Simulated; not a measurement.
A structure of GaN 8H (hchhhchh) (a stacking that need not occur in nature) off equilibrium:

```
CELL_PARAMETERS angstrom
      3.21627     0.00000     0.00000
     -1.60813     2.78537     0.00000
      0.00000     0.00000    21.00858
ATOMIC_POSITIONS crystal
  Ga 0.00000 0.00000 0.00000
  N  0.00000 0.00000 0.09375
  Ga 0.66667 0.33333 0.12500
  N  0.66667 0.33333 0.21875
  Ga 0.33333 0.66667 0.25000
  N  0.33333 0.66667 0.34375
  Ga 0.66667 0.33333 0.37500
  N  0.66667 0.33333 0.46875
  Ga 0.33333 0.66667 0.50000
  N  0.33333 0.66667 0.59375
  Ga 0.66667 0.33333 0.62500
  N  0.66667 0.33333 0.71875
  Ga 0.00000 0.00000 0.75000
  N  0.00000 0.00000 0.84375
  Ga 0.66667 0.33333 0.87500
  N  0.66667 0.33333 0.96875
```

The numbers are results of PBE (plane waves to 420 eV, PAW), not measurements. Spin–orbit coupling is left out. Its k-point mesh 9×9×2, Fermi–Dirac width 0.01 eV.

Problem. What forces act on the atoms (eV/Å, in the order given), and what is the pressure?

Solution. 
```json
[
 {"atom": "Ga1", "Fx": "0.000", "Fy": "0.000", "Fz": "-0.055"},
 {"atom": "N2", "Fx": "0.000", "Fy": "0.000", "Fz": "0.075"},
 {"atom": "Ga3", "Fx": "0.000", "Fy": "0.000", "Fz": "-0.100"},
 {"atom": "N4", "Fx": "0.000", "Fy": "0.000", "Fz": "0.048"},
 {"atom": "Ga5", "Fx": "0.000", "Fy": "0.000", "Fz": "-0.024"},
 {"atom": "N6", "Fx": "0.000", "Fy": "0.000", "Fz": "0.057"},
 {"atom": "Ga7", "Fx": "0.000", "Fy": "0.000", "Fz": "-0.055"},
 {"atom": "N8", "Fx": "0.000", "Fy": "0.000", "Fz": "0.054"},
 {"atom": "Ga9", "Fx": "0.000", "Fy": "0.000", "Fz": "-0.055"},
 {"atom": "N10", "Fx": "0.000", "Fy": "0.000", "Fz": "0.075"},
 {"atom": "Ga11", "Fx": "0.000", "Fy": "0.000", "Fz": "-0.100"},
 {"atom": "N12", "Fx": "0.000", "Fy": "0.000", "Fz": "0.048"},
 {"atom": "Ga13", "Fx": "0.000", "Fy": "0.000", "Fz": "-0.024"},
 {"atom": "N14", "Fx": "0.000", "Fy": "0.000", "Fz": "0.057"},
 {"atom": "Ga15", "Fx": "0.000", "Fy": "0.000", "Fz": "-0.055"},
 {"atom": "N16", "Fx": "0.000", "Fy": "0.000", "Fz": "0.054"}
]
```

Pressure: -0.07 GPa.
